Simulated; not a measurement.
Defect: Al-vacancy pair (Al on one host Zr site, one O site vacant) in monoclinic ZrO2, charge state +1. These are PBE, PAW (plane waves to 420 eV) values and carry that method's errors.

Cell of 96 host sites held at the relaxed PBE lattice; the Γ point alone; Fermi-Dirac width 0.01 eV, spin-restricted; finite-size errors left in. Static, classical nuclei. The charge state is imposed; whether it is stable for some Fermi level was not computed. Forms of the defect that were not tried may lie lower.

Barriers: single points on a 2×2×2 k-point mesh shifted by half a step at the bands' geometries.

The step: one O atom jumps into the vacancy from a nearby O site (Al-vacancy distance between ideal sites 2.06 → 3.84 Å). Atoms about the jump, Cartesian Å from the middle of the jump, before and after:

| atom | x0 | y0 | z0 | x1 | y1 | z1 |
|---|---|---|---|---|---|---|
| O1 | -0.29 | 0.27 | 1.24 | 0.29 | -0.27 | -1.24 |
| Zr2 | 0.98 | -1.28 | 0.71 | 1.11 | -1.29 | 0.41 |
| Zr3 | -1.75 | -1.73 | -1.73 | -1.45 | -1.52 | -1.68 |
| O4 | -0.76 | -2.23 | 0.07 | -0.76 | -2.15 | 0.28 |
| O5 | -2.66 | -0.09 | -0.46 | -2.64 | 0.01 | -0.45 |
| Zr6 | -1.99 | 1.43 | 0.95 | -2.22 | 1.56 | 0.91 |
| O7 | 2.35 | -0.23 | -0.35 | 2.79 | -0.27 | -0.23 |
| O8 | -0.78 | 2.93 | 0.20 | -0.79 | 2.83 | 0.18 |
| Al9 | 1.50 | 1.39 | -2.49 | 1.25 | 1.11 | -2.28 |
| O10 | -0.23 | 2.13 | -2.41 | -0.28 | 2.18 | -2.49 |
| O11 | -2.21 | -0.16 | -3.07 | -2.20 | -0.10 | -3.10 |
| O12 | 2.04 | -0.15 | 2.30 | 1.65 | -0.11 | 2.14 |
| O13 | 2.10 | 2.32 | -0.90 | 2.03 | 2.26 | -0.81 |
| O14 | -0.31 | -2.98 | -2.47 | -0.28 | -3.03 | -2.41 |
| O15 | 0.60 | 0.28 | -3.77 | 0.59 | 0.32 | -3.95 |
| O16 | 2.01 | -2.80 | -0.66 | 2.08 | -2.79 | -0.71 |
| O17 | -3.15 | -0.11 | 2.20 | -3.07 | -0.09 | 2.19 |
| O18 | -1.21 | 2.16 | 2.82 | -1.22 | 2.05 | 2.72 |
| O19 | -3.13 | 2.47 | -0.72 | -3.19 | 2.55 | -0.73 |
| O20 | -3.18 | -2.78 | -0.72 | -3.04 | -2.69 | -0.72 |
| O21 | 1.61 | 2.54 | 1.85 | 1.56 | 2.55 | 1.94 |
| Zr22 | 3.13 | 1.40 | 0.88 | 3.17 | 1.42 | 0.91 |
| Zr23 | 0.48 | 1.00 | 3.20 | 0.49 | 1.10 | 3.35 |

### Question
Predict the transition state.

### Answer

```json
[
 {"atom": "O1", "x": "-0.32", "y": "-0.08", "z": "-0.37"},
 {"atom": "Zr2", "x": "1.03", "y": "-1.30", "z": "0.51"},
 {"atom": "Zr3", "x": "-1.54", "y": "-1.55", "z": "-1.52"},
 {"atom": "O4", "x": "-0.68", "y": "-2.51", "z": "0.18"},
 {"atom": "O5", "x": "-2.86", "y": "-0.05", "z": "-0.44"},
 {"atom": "Zr6", "x": "-2.05", "y": "1.44", "z": "0.78"},
 {"atom": "O7", "x": "2.59", "y": "-0.25", "z": "-0.30"},
 {"atom": "O8", "x": "-0.76", "y": "2.87", "z": "0.14"},
 {"atom": "Al9", "x": "1.46", "y": "1.42", "z": "-2.49"},
 {"atom": "O10", "x": "-0.19", "y": "2.27", "z": "-2.53"},
 {"atom": "O11", "x": "-2.19", "y": "-0.10", "z": "-3.04"},
 {"atom": "O12", "x": "1.74", "y": "-0.14", "z": "2.20"},
 {"atom": "O13", "x": "2.09", "y": "2.31", "z": "-0.89"},
 {"atom": "O14", "x": "-0.27", "y": "-2.90", "z": "-2.45"},
 {"atom": "O15", "x": "0.59", "y": "0.31", "z": "-3.79"},
 {"atom": "O16", "x": "2.02", "y": "-2.77", "z": "-0.69"},
 {"atom": "O17", "x": "-3.09", "y": "-0.15", "z": "2.18"},
 {"atom": "O18", "x": "-1.16", "y": "2.01", "z": "2.66"},
 {"atom": "O19", "x": "-3.11", "y": "2.50", "z": "-0.76"},
 {"atom": "O20", "x": "-3.09", "y": "-2.71", "z": "-0.70"},
 {"atom": "O21", "x": "1.59", "y": "2.52", "z": "1.88"},
 {"atom": "Zr22", "x": "3.15", "y": "1.41", "z": "0.87"},
 {"atom": "Zr23", "x": "0.53", "y": "1.09", "z": "3.34"}
]
```
It lies 1.25 eV above the start and 0.51 eV above the end. The saddle point's order was not checked.
